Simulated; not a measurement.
## A computed series for MgS: response to strain

Base system: MgS in the rock salt structure (space group Fm-3m, No. 225; a = 5.230 Å). Axes: x, y, z lie along the cube axes.

Strains are applied to the cell and any free atomic positions relax; under biaxial strain the out-of-plane vector relaxes too.

All numbers come from an electronic-structure code, PBE, PAW, cutoff 420 eV, no SOC.

Candidates:
(a) biaxial strain −0.42 %, plane normal [111], relaxed out of plane
(b) biaxial strain +0.83 %, plane normal [111], relaxed out of plane
(c) biaxial strain −2.08 %, plane normal [111], relaxed out of plane

Notes on the quantities. energy relative to the base: free energy F.

**Question.** Order them by energy relative to the base, highest first.

**Answer.** (c) biaxial strain −2.08 %, plane normal [111], relaxed out of plane (+8.3 meV/atom), (b) biaxial strain +0.83 %, plane normal [111], relaxed out of plane (+1.2 meV/atom), (a) biaxial strain −0.42 %, plane normal [111], relaxed out of plane (+0.3 meV/atom)

No phonon test of stability was made.
